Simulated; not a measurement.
A periodic model of liquid or glassy (it is in mid-quench) silicon oxynitride (Si24O45N2): The frame is taken from the quench, at a set temperature of 2537 K (mean kinetic temperature of the ramp that ends there 2950 K), run with the CHGNet potential and a short-range wall. O and N atoms were pushed apart under 1.9 Å during the dynamics, to hinder bonds among them. The volume is set by the preparation, not predicted. It is a model cell: composition and starting density were chosen by hand, and all elements were melted together. The stretch lasted under a few ps.

```
N2O45Si24
1.0
   10.23401     0.00000     0.00000
    0.00000    10.23401     0.00000
    0.00000     0.00000    10.23401
Si O N
24 45 2
Direct
  0.65063   0.44234   0.72084
  0.20660   0.67851   0.61899
  0.07926   0.73096   0.38766
  0.40383   0.37225   0.31245
  0.63400   0.06725   0.47545
  0.92244   0.57156   0.70210
  0.14980   0.86688   0.11745
  0.11456   0.15356   0.50808
  0.93505   0.26674   0.31806
  0.53599   0.54176   0.98328
  0.70541   0.97933   0.96672
  0.13990   0.40547   0.69495
  0.47211   0.27527   0.56296
  0.88045   0.52745   0.33265
  0.28858   0.08084   0.25721
  0.90743   0.79893   0.89943
  0.52869   0.90041   0.34737
  0.59397   0.60465   0.26583
  0.28933   0.39988   0.93873
  0.12795   0.39769   0.18160
  0.99397   0.88264   0.60331
  0.31373   0.69645   0.89501
  0.73680   0.07247   0.16121
  0.64376   0.13994   0.72119
  0.60339   0.59913   0.11079
  0.62392   0.06301   0.07515
  0.34828   0.24055   0.24408
  0.25641   0.54879   0.89835
  0.01771   0.85497   0.03982
  0.84042   0.18912   0.20879
  0.84205   0.04636   0.02991
  0.25974   0.77586   0.03270
  0.78293   0.53702   0.66600
  0.99769   0.42055   0.74523
  0.25749   0.75126   0.75736
  0.06006   0.01791   0.60930
  0.59817   0.03692   0.84076
  0.45887   0.16256   0.67962
  0.01960   0.57266   0.38528
  0.72714   0.29289   0.73356
  0.24209   0.34129   0.79126
  0.40512   0.96190   0.27736
  0.25126   0.08601   0.42391
  0.59748   0.21795   0.47797
  0.92987   0.85291   0.74976
  0.27222   0.45761   0.25799
  0.23035   0.52672   0.63422
  0.12211   0.30331   0.55632
  0.74670   0.60138   0.32464
  0.17126   0.01014   0.16991
  0.18554   0.33471   0.05671
  0.06222   0.27002   0.24251
  0.38538   0.37536   0.46031
  0.55153   0.90604   0.51279
  0.65031   0.49614   0.86640
  0.97174   0.15294   0.42448
  0.55012   0.45949   0.33019
  0.02391   0.67653   0.63552
  0.89929   0.63623   0.85499
  0.72526   0.08313   0.60405
  0.11203   0.75191   0.23410
  0.94393   0.82664   0.45229
  0.44237   0.40921   0.98770
  0.21477   0.73383   0.47655
  0.46495   0.67931   0.94091
  0.50989   0.40514   0.64241
  0.96067   0.48507   0.17124
  0.84843   0.40258   0.42005
  0.75648   0.83450   0.93550
  0.55019   0.75474   0.28872
  0.66368   0.99057   0.32055
```

The numbers are results of PBE, scalar-relativistic without spin-orbit coupling (plane waves to 420 eV, PAW), not measurements. Sampling: the zone centre alone; Fermi-Dirac width 0.1 eV; no spin polarisation.

What static pressure (without the ions' kinetic part) does the frame have on this sampling and cutoff?

-0.68 GPa

Predict the force on each atom.


| atom | Fx | Fy | Fz |
|---|---|---|---|
| Si1 | 2.12 | -2.45 | -0.81 |
| Si2 | -1.80 | -1.25 | 3.81 |
| Si3 | -2.67 | -1.71 | -1.76 |
| Si4 | -0.64 | 3.06 | -2.88 |
| Si5 | 0.81 | -5.48 | -1.60 |
| Si6 | 2.11 | -0.67 | 5.61 |
| Si7 | 0.35 | -5.62 | -1.00 |
| Si8 | -1.17 | -2.47 | -1.82 |
| Si9 | -6.81 | -0.87 | 2.89 |
| Si10 | 2.17 | 0.15 | -1.96 |
| Si11 | -0.43 | 2.02 | -4.20 |
| Si12 | 2.56 | -1.75 | -3.68 |
| Si13 | -0.38 | 1.28 | -0.56 |
| Si14 | 0.67 | -1.04 | -3.59 |
| Si15 | 2.64 | -0.13 | 3.91 |
| Si16 | 1.73 | -2.27 | 0.91 |
| Si17 | 1.21 | -3.90 | 0.89 |
| Si18 | 1.14 | 0.94 | 2.28 |
| Si19 | -1.94 | -0.46 | 0.01 |
| Si20 | -1.00 | 4.13 | 2.63 |
| Si21 | -2.82 | -2.60 | 0.26 |
| Si22 | -0.86 | 0.65 | 3.96 |
| Si23 | 8.54 | 2.25 | 10.00 |
| Si24 | -2.51 | 2.46 | 2.39 |
| O25 | 0.56 | -2.36 | -2.08 |
| O26 | -8.95 | -1.01 | -3.98 |
| O27 | 0.41 | -4.58 | -1.28 |
| O28 | -1.02 | 0.65 | 0.71 |
| O29 | -4.11 | -0.93 | -4.82 |
| O30 | -1.58 | 0.87 | 1.57 |
| O31 | -1.39 | -1.30 | -0.32 |
| O32 | -0.13 | 1.16 | -1.29 |
| O33 | -4.95 | -1.39 | -2.35 |
| O34 | -2.18 | 3.18 | -0.40 |
| O35 | 0.01 | 0.62 | -2.25 |
| O36 | 2.37 | 3.08 | -0.56 |
| O37 | 3.48 | 0.05 | 0.24 |
| O38 | 2.10 | 0.45 | -0.82 |
| O39 | 2.16 | 4.09 | 2.08 |
| O40 | -2.57 | -1.60 | 0.28 |
| O41 | 1.51 | -1.98 | 2.78 |
| O42 | -3.96 | 3.20 | -1.84 |
| O43 | -2.95 | 1.45 | 0.28 |
| O44 | -2.26 | 2.02 | -1.66 |
| O45 | 0.28 | 2.47 | -0.81 |
| O46 | -1.88 | 0.63 | -0.96 |
| O47 | -0.48 | -0.69 | -0.27 |
| O48 | 1.10 | -0.04 | 2.14 |
| O49 | 0.58 | 1.00 | -0.56 |
| O50 | 1.70 | 2.55 | 0.71 |
| O51 | 2.68 | 0.42 | -5.80 |
| O52 | 4.61 | 0.07 | -0.86 |
| O53 | -1.19 | -3.86 | 5.42 |
| O54 | -0.45 | 3.71 | -1.14 |
| O55 | -2.57 | 1.42 | 2.34 |
| O56 | 1.09 | -0.18 | 1.15 |
| O57 | -2.13 | -0.61 | -2.71 |
| O58 | 2.58 | 0.06 | -1.04 |
| O59 | 1.22 | 1.96 | 0.70 |
| O60 | 2.16 | -2.37 | 0.09 |
| O61 | 0.65 | 1.93 | 1.16 |
| O62 | 3.09 | 0.18 | 1.20 |
| O63 | -0.64 | -0.40 | 0.13 |
| O64 | 0.14 | 1.44 | -1.02 |
| O65 | -0.30 | -0.05 | -1.97 |
| O66 | 3.35 | 3.25 | 2.80 |
| O67 | 1.60 | -1.12 | 1.61 |
| O68 | 1.93 | -4.74 | -1.90 |
| O69 | -0.70 | -0.69 | 0.19 |
| N70 | -1.34 | -0.93 | 0.46 |
| N71 | 3.35 | 4.61 | -1.04 |
(forces in eV/Å)
